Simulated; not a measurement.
Consider this model of liquid or glassy (it is in mid-quench) germanium selenide (Ge₄₅Se₄₅). The frame is taken from the quench, at a set temperature of 942 K (mean kinetic temperature of the ramp that ends there 902 K), run with the CHGNet potential and a short-range wall. The volume is set by the preparation, not predicted. It is a model cell: composition and starting density were chosen by hand, and all elements were melted together. Levels lie close to the Fermi energy in this frame, and no moments were tried. The stretch lasted under a few ps.

```yaml
crystal:
  lattice:
    - [13.19322, 0.00000, 0.00000]
    - [0.00000, 13.19322, 0.00000]
    - [0.00000, 0.00000, 13.19322]
  atoms:
    - { symbol: Ge, position: [0.93518, 0.83470, 0.56135] }
    - { symbol: Ge, position: [0.50673, 0.53056, 0.29873] }
    - { symbol: Ge, position: [0.31412, 0.35454, 0.26041] }
    - { symbol: Ge, position: [0.37638, 0.03956, 0.42007] }
    - { symbol: Ge, position: [0.12011, 0.17073, 0.14162] }
    - { symbol: Ge, position: [0.17280, 0.08157, 0.34016] }
    - { symbol: Ge, position: [0.87907, 0.50053, 0.33113] }
    - { symbol: Ge, position: [0.35041, 0.78554, 0.43406] }
    - { symbol: Ge, position: [0.89239, 0.20458, 0.47947] }
    - { symbol: Ge, position: [0.63413, 0.27031, 0.90619] }
    - { symbol: Ge, position: [0.48883, 0.91745, 0.67444] }
    - { symbol: Ge, position: [0.12042, 0.68879, 0.90201] }
    - { symbol: Ge, position: [0.23341, 0.41136, 0.95379] }
    - { symbol: Ge, position: [0.69035, 0.76870, 0.44304] }
    - { symbol: Ge, position: [0.85007, 0.04014, 0.81626] }
    - { symbol: Ge, position: [0.26774, 0.23249, 0.80804] }
    - { symbol: Ge, position: [0.53159, 0.57928, 0.80055] }
    - { symbol: Ge, position: [0.74256, 0.28741, 0.12447] }
    - { symbol: Ge, position: [0.16190, 0.80300, 0.27596] }
    - { symbol: Ge, position: [0.89847, 0.84798, 0.01379] }
    - { symbol: Ge, position: [0.00203, 0.31484, 0.95866] }
    - { symbol: Ge, position: [0.80935, 0.77513, 0.16033] }
    - { symbol: Ge, position: [0.46442, 0.51114, 0.06825] }
    - { symbol: Ge, position: [0.81874, 0.42152, 0.74965] }
    - { symbol: Ge, position: [0.21247, 0.32450, 0.40839] }
    - { symbol: Ge, position: [0.44260, 0.36665, 0.47323] }
    - { symbol: Ge, position: [0.88574, 0.92705, 0.40129] }
    - { symbol: Ge, position: [0.70029, 0.78113, 0.95285] }
    - { symbol: Ge, position: [0.61193, 0.08187, 0.61355] }
    - { symbol: Ge, position: [0.71714, 0.31661, 0.33196] }
    - { symbol: Ge, position: [0.36665, 0.53366, 0.59114] }
    - { symbol: Ge, position: [0.01880, 0.88958, 0.77473] }
    - { symbol: Ge, position: [0.05236, 0.64603, 0.45771] }
    - { symbol: Ge, position: [0.37947, 0.66826, 0.05051] }
    - { symbol: Ge, position: [0.28685, 0.94492, 0.97476] }
    - { symbol: Ge, position: [0.28210, 0.81932, 0.71298] }
    - { symbol: Ge, position: [0.58071, 0.05466, 0.17833] }
    - { symbol: Ge, position: [0.10714, 0.49018, 0.83101] }
    - { symbol: Ge, position: [0.60848, 0.63901, 0.09877] }
    - { symbol: Ge, position: [0.91102, 0.62210, 0.75448] }
    - { symbol: Ge, position: [0.35788, 0.77034, 0.89052] }
    - { symbol: Ge, position: [0.76368, 0.59495, 0.21634] }
    - { symbol: Ge, position: [0.68023, 0.99949, 0.02358] }
    - { symbol: Ge, position: [0.37940, 0.18132, 0.56744] }
    - { symbol: Ge, position: [0.88365, 0.30353, 0.65319] }
    - { symbol: Se, position: [0.53916, 0.84482, 0.83997] }
    - { symbol: Se, position: [0.96245, 0.86811, 0.22907] }
    - { symbol: Se, position: [0.86777, 0.65998, 0.49092] }
    - { symbol: Se, position: [0.29578, 0.61372, 0.76258] }
    - { symbol: Se, position: [0.20067, 0.95322, 0.17829] }
    - { symbol: Se, position: [0.39774, 0.33400, 0.90755] }
    - { symbol: Se, position: [0.98255, 0.08248, 0.34669] }
    - { symbol: Se, position: [0.31902, 0.17862, 0.16775] }
    - { symbol: Se, position: [0.61713, 0.45279, 0.46312] }
    - { symbol: Se, position: [0.50302, 0.90367, 0.41140] }
    - { symbol: Se, position: [0.97427, 0.00317, 0.63942] }
    - { symbol: Se, position: [0.67728, 0.83631, 0.26467] }
    - { symbol: Se, position: [0.55342, 0.20010, 0.48162] }
    - { symbol: Se, position: [0.12014, 0.17196, 0.95985] }
    - { symbol: Se, position: [0.13545, 0.83683, 0.45833] }
    - { symbol: Se, position: [0.51098, 0.68863, 0.51834] }
    - { symbol: Se, position: [0.87114, 0.03448, 0.01560] }
    - { symbol: Se, position: [0.74293, 0.11412, 0.23290] }
    - { symbol: Se, position: [0.66552, 0.86969, 0.61298] }
    - { symbol: Se, position: [0.00982, 0.31563, 0.15697] }
    - { symbol: Se, position: [0.40958, 0.07409, 0.74170] }
    - { symbol: Se, position: [0.47191, 0.78538, 0.14225] }
    - { symbol: Se, position: [0.55172, 0.36286, 0.22780] }
    - { symbol: Se, position: [0.46246, 0.42812, 0.69012] }
    - { symbol: Se, position: [0.21589, 0.53963, 0.46191] }
    - { symbol: Se, position: [0.67826, 0.30875, 0.73298] }
    - { symbol: Se, position: [0.50600, 0.16278, 0.05705] }
    - { symbol: Se, position: [0.09899, 0.76906, 0.66737] }
    - { symbol: Se, position: [0.06073, 0.28152, 0.72128] }
    - { symbol: Se, position: [0.03517, 0.59459, 0.27874] }
    - { symbol: Se, position: [0.82606, 0.24813, 0.94794] }
    - { symbol: Se, position: [0.21760, 0.97725, 0.78887] }
    - { symbol: Se, position: [0.76526, 0.04599, 0.50120] }
    - { symbol: Se, position: [0.35746, 0.66440, 0.29072] }
    - { symbol: Se, position: [0.64285, 0.07938, 0.86995] }
    - { symbol: Se, position: [0.21183, 0.07508, 0.53673] }
    - { symbol: Se, position: [0.02413, 0.34165, 0.41008] }
    - { symbol: Se, position: [0.25592, 0.29652, 0.61337] }
    - { symbol: Se, position: [0.79658, 0.86266, 0.82392] }
    - { symbol: Se, position: [0.94108, 0.61655, 0.94681] }
    - { symbol: Se, position: [0.73812, 0.59796, 0.70378] }
    - { symbol: Se, position: [0.60993, 0.48055, 0.95817] }
    - { symbol: Se, position: [0.23512, 0.55969, 0.07589] }
    - { symbol: Se, position: [0.82910, 0.48140, 0.09256] }
    - { symbol: Se, position: [0.08838, 0.89115, 0.97770] }
```

Method: PBE-D3(BJ), scalar-relativistic without spin-orbit coupling, PAW (unnamed code default set, large-core Se) (plane waves to 420 eV). Sampling: one k-point at (1/4, 1/4, 1/4); Fermi-Dirac width 0.1 eV; no spin polarisation. One k-point is coarse where levels lie close to the Fermi energy, as here: forces can move by some tenths of an eV/Å on a denser mesh.

Question: What static pressure (without the ions' kinetic part) does the frame have on this sampling and cutoff?

Answer: 0.88 GPa

Question: List the forces that the calculation returns.

Answer: 
```json
[
 {"atom": "Ge1", "Fx": "0.20", "Fy": "0.18", "Fz": "0.19"},
 {"atom": "Ge2", "Fx": "1.08", "Fy": "0.30", "Fz": "0.34"},
 {"atom": "Ge3", "Fx": "1.03", "Fy": "-0.05", "Fz": "-1.62"},
 {"atom": "Ge4", "Fx": "0.20", "Fy": "0.21", "Fz": "-0.95"},
 {"atom": "Ge5", "Fx": "0.32", "Fy": "0.09", "Fz": "0.41"},
 {"atom": "Ge6", "Fx": "0.36", "Fy": "0.06", "Fz": "0.03"},
 {"atom": "Ge7", "Fx": "0.62", "Fy": "-0.12", "Fz": "0.79"},
 {"atom": "Ge8", "Fx": "1.16", "Fy": "-0.60", "Fz": "0.78"},
 {"atom": "Ge9", "Fx": "-0.11", "Fy": "-0.03", "Fz": "-0.59"},
 {"atom": "Ge10", "Fx": "-0.15", "Fy": "-0.12", "Fz": "0.81"},
 {"atom": "Ge11", "Fx": "-0.69", "Fy": "-1.22", "Fz": "-0.77"},
 {"atom": "Ge12", "Fx": "-0.24", "Fy": "0.36", "Fz": "0.43"},
 {"atom": "Ge13", "Fx": "0.45", "Fy": "0.01", "Fz": "0.65"},
 {"atom": "Ge14", "Fx": "-0.28", "Fy": "-0.49", "Fz": "0.49"},
 {"atom": "Ge15", "Fx": "-0.61", "Fy": "1.39", "Fz": "0.41"},
 {"atom": "Ge16", "Fx": "0.25", "Fy": "-0.67", "Fz": "-0.06"},
 {"atom": "Ge17", "Fx": "0.43", "Fy": "0.10", "Fz": "-0.17"},
 {"atom": "Ge18", "Fx": "0.04", "Fy": "0.17", "Fz": "-0.14"},
 {"atom": "Ge19", "Fx": "-0.39", "Fy": "-0.88", "Fz": "-0.67"},
 {"atom": "Ge20", "Fx": "0.75", "Fy": "0.48", "Fz": "-0.72"},
 {"atom": "Ge21", "Fx": "0.21", "Fy": "0.94", "Fz": "0.48"},
 {"atom": "Ge22", "Fx": "0.45", "Fy": "-0.86", "Fz": "0.94"},
 {"atom": "Ge23", "Fx": "0.37", "Fy": "-1.87", "Fz": "0.52"},
 {"atom": "Ge24", "Fx": "-1.09", "Fy": "3.15", "Fz": "2.32"},
 {"atom": "Ge25", "Fx": "-1.58", "Fy": "0.10", "Fz": "1.21"},
 {"atom": "Ge26", "Fx": "0.79", "Fy": "0.54", "Fz": "-0.19"},
 {"atom": "Ge27", "Fx": "0.16", "Fy": "0.13", "Fz": "-0.80"},
 {"atom": "Ge28", "Fx": "-1.28", "Fy": "-0.12", "Fz": "0.48"},
 {"atom": "Ge29", "Fx": "0.80", "Fy": "0.15", "Fz": "0.49"},
 {"atom": "Ge30", "Fx": "-0.53", "Fy": "0.14", "Fz": "0.80"},
 {"atom": "Ge31", "Fx": "-0.51", "Fy": "1.77", "Fz": "-0.64"},
 {"atom": "Ge32", "Fx": "0.45", "Fy": "0.47", "Fz": "1.14"},
 {"atom": "Ge33", "Fx": "0.27", "Fy": "0.12", "Fz": "-0.47"},
 {"atom": "Ge34", "Fx": "-0.35", "Fy": "0.57", "Fz": "-1.82"},
 {"atom": "Ge35", "Fx": "-0.26", "Fy": "-0.04", "Fz": "-0.37"},
 {"atom": "Ge36", "Fx": "0.60", "Fy": "0.09", "Fz": "-0.58"},
 {"atom": "Ge37", "Fx": "-0.56", "Fy": "-0.72", "Fz": "0.74"},
 {"atom": "Ge38", "Fx": "-0.69", "Fy": "-0.58", "Fz": "-0.88"},
 {"atom": "Ge39", "Fx": "0.03", "Fy": "0.40", "Fz": "0.48"},
 {"atom": "Ge40", "Fx": "0.94", "Fy": "0.12", "Fz": "0.34"},
 {"atom": "Ge41", "Fx": "0.41", "Fy": "0.35", "Fz": "0.10"},
 {"atom": "Ge42", "Fx": "-0.62", "Fy": "0.48", "Fz": "-0.41"},
 {"atom": "Ge43", "Fx": "0.56", "Fy": "-0.97", "Fz": "0.44"},
 {"atom": "Ge44", "Fx": "0.15", "Fy": "-1.79", "Fz": "0.76"},
 {"atom": "Ge45", "Fx": "2.29", "Fy": "-2.64", "Fz": "-2.03"},
 {"atom": "Se46", "Fx": "-0.93", "Fy": "-0.69", "Fz": "0.82"},
 {"atom": "Se47", "Fx": "-0.46", "Fy": "-0.24", "Fz": "-0.13"},
 {"atom": "Se48", "Fx": "-0.49", "Fy": "-0.70", "Fz": "-0.36"},
 {"atom": "Se49", "Fx": "0.15", "Fy": "-0.66", "Fz": "-0.22"},
 {"atom": "Se50", "Fx": "0.19", "Fy": "0.39", "Fz": "0.30"},
 {"atom": "Se51", "Fx": "-0.54", "Fy": "0.32", "Fz": "0.12"},
 {"atom": "Se52", "Fx": "-0.49", "Fy": "0.07", "Fz": "0.44"},
 {"atom": "Se53", "Fx": "0.11", "Fy": "0.87", "Fz": "0.39"},
 {"atom": "Se54", "Fx": "0.02", "Fy": "0.07", "Fz": "-0.32"},
 {"atom": "Se55", "Fx": "-0.51", "Fy": "0.58", "Fz": "-0.07"},
 {"atom": "Se56", "Fx": "0.04", "Fy": "0.96", "Fz": "-0.42"},
 {"atom": "Se57", "Fx": "-0.35", "Fy": "0.66", "Fz": "0.34"},
 {"atom": "Se58", "Fx": "0.50", "Fy": "0.53", "Fz": "-0.95"},
 {"atom": "Se59", "Fx": "0.29", "Fy": "-0.71", "Fz": "-0.71"},
 {"atom": "Se60", "Fx": "-0.88", "Fy": "-0.06", "Fz": "-0.14"},
 {"atom": "Se61", "Fx": "-0.92", "Fy": "-0.75", "Fz": "0.47"},
 {"atom": "Se62", "Fx": "0.08", "Fy": "-0.14", "Fz": "0.45"},
 {"atom": "Se63", "Fx": "0.49", "Fy": "0.82", "Fz": "0.26"},
 {"atom": "Se64", "Fx": "1.00", "Fy": "-0.35", "Fz": "-0.13"},
 {"atom": "Se65", "Fx": "-0.23", "Fy": "0.36", "Fz": "-0.32"},
 {"atom": "Se66", "Fx": "-0.22", "Fy": "1.68", "Fz": "-0.19"},
 {"atom": "Se67", "Fx": "0.51", "Fy": "0.73", "Fz": "0.56"},
 {"atom": "Se68", "Fx": "0.32", "Fy": "-0.93", "Fz": "-0.57"},
 {"atom": "Se69", "Fx": "1.03", "Fy": "-1.25", "Fz": "0.68"},
 {"atom": "Se70", "Fx": "0.62", "Fy": "-0.58", "Fz": "0.20"},
 {"atom": "Se71", "Fx": "-0.65", "Fy": "-0.33", "Fz": "-1.17"},
 {"atom": "Se72", "Fx": "-0.59", "Fy": "0.54", "Fz": "-0.29"},
 {"atom": "Se73", "Fx": "0.21", "Fy": "-1.38", "Fz": "0.43"},
 {"atom": "Se74", "Fx": "-0.61", "Fy": "0.57", "Fz": "-0.01"},
 {"atom": "Se75", "Fx": "0.05", "Fy": "-0.05", "Fz": "-0.06"},
 {"atom": "Se76", "Fx": "-0.23", "Fy": "0.17", "Fz": "0.22"},
 {"atom": "Se77", "Fx": "-0.49", "Fy": "0.46", "Fz": "0.26"},
 {"atom": "Se78", "Fx": "-0.18", "Fy": "0.68", "Fz": "-0.20"},
 {"atom": "Se79", "Fx": "-0.85", "Fy": "0.21", "Fz": "0.04"},
 {"atom": "Se80", "Fx": "-0.02", "Fy": "0.12", "Fz": "-1.44"},
 {"atom": "Se81", "Fx": "-0.33", "Fy": "-0.82", "Fz": "-0.01"},
 {"atom": "Se82", "Fx": "0.01", "Fy": "0.04", "Fz": "0.23"},
 {"atom": "Se83", "Fx": "-0.87", "Fy": "1.48", "Fz": "0.51"},
 {"atom": "Se84", "Fx": "0.92", "Fy": "-0.97", "Fz": "-0.89"},
 {"atom": "Se85", "Fx": "0.23", "Fy": "0.62", "Fz": "-0.21"},
 {"atom": "Se86", "Fx": "-1.19", "Fy": "-0.39", "Fz": "0.19"},
 {"atom": "Se87", "Fx": "0.23", "Fy": "0.22", "Fz": "-0.58"},
 {"atom": "Se88", "Fx": "-0.95", "Fy": "-0.05", "Fz": "-0.07"},
 {"atom": "Se89", "Fx": "0.03", "Fy": "-0.50", "Fz": "-0.04"},
 {"atom": "Se90", "Fx": "0.49", "Fy": "-0.67", "Fz": "-0.10"}
]
```
(forces in eV/Å)
